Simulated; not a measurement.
A bare Be wire along [0001], 10 atoms a period, relaxed period 3.319 Å, atoms relaxed at each strain.

| strain | energy (meV a period) | axial force (nN) |
|---|---|---|
| -0.015 | +12.0 | -0.78 |
| +0.015 | +11.0 | +0.71 |

These are PBE (plane waves to 420 eV, PAW) values and carry that method's errors. Mesh 1×1×18. No spin polarisation. Periodic along z alone, with about 11 Å of vacuum beside it. An idealised model, cut from the bulk lattice. It keeps the symmetry and period of its start, so it need not be a minimum against all distortions. Buckling under compression is shut out by symmetry and the short period. Energies are free energies at a Fermi–Dirac width of 0.05 eV, from the unstrained cell.

Largest distance between nuclei across the axis 4.3 Å.

### Question
Work out the axial stiffness dF/dε in two ways, and what it means for a modulus.

### Answer
From the forces: (+0.71 − (-0.78))/0.030 = 49.7 nN. From the energies: (E₊ + E₋)/(ε² c) = 0.0230 eV/(0.015² × 3.319 Å) = 30.80 eV/Å = 49.3 nN. The two agree to within 1 %. A modulus needs an area, which is a convention at this size: a disc as wide as the nuclei (4.3 Å) gives 342 GPa, one 2.5 Å wider 137 GPa.
